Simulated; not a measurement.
Cohesive energy of NiAs-type CoSb at several levels of theory

No measured value is used here.

```
level (code)                   value (eV/atom)  cell (Å³/atom)
-----------------------------  ---------------  --------------
LDA                              5.41           15.79
PBE                              3.99           16.93
PBEsol                           4.68           16.21
r²SCAN                           3.66           16.53
```

Free atoms are spin-polarised, in the lowest state found; at levels without +SOC their spin–orbit coupling is left out.  Density-functional levels without +SOC have no spin–orbit coupling, which shifts binding energies of heavy elements. Each level is taken at its own relaxed cell. The cutoff is higher for r²SCAN than for the other levels. The program's density-functional and Hartree–Fock values are scalar-relativistic unless marked +SOC, with PAW data made under PBE.

The program is a quantum-chemistry and plane-wave code.
